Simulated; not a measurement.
Start from ZrC in the rock salt structure (space group Fm-3m, No. 225; a = 4.709 Å; relaxed with 0.1 eV smearing). Axes: x, y, z lie along the cube axes.

Method: PBE, PAW, cutoff 420 eV, no spin-orbit coupling.

For the base:

```
Quantity    Value
--------  -------
Pressure  0.0 GPa
```

Now apply this change: the cell is compressed by 0.50 % along z with no lateral relaxation, atoms relaxed at fixed cell.

Question: What happens to the pressure and energy relative to the base?

Answer: The pressure (mean of the normal stresses, compression positive) goes from zero to 1.1 GPa; the energy goes up by 0.5 meV/atom.

The cells carry an imposed strain or load. Stability against distortions was not tested. The final runs are not spin-polarised.
